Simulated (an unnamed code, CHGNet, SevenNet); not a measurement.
LaC2 (I4/mmm, No. 139): properties by level of theory

| level (code) | lattice parameter a (Å) | c axis length (Å) |
|---|---|---|
| CHGNet 0.3.0 | 3.938 | 6.579 |
| CHGNet-r²SCAN | 3.949 | 6.566 |
| SevenNet-0 | 3.952 | 6.578 |
| SevenNet-l3i5 | 3.949 | 6.578 |
| r²SCAN+rVV10 (unnamed code) | 3.936 | 6.564 |

The unnamed code's density-functional and Hartree–Fock values are scalar-relativistic unless marked +SOC, with PAW data made under PBE.

Static lattice: no zero-point or thermal effects.

The unnamed code is a quantum-chemistry and plane-wave program.
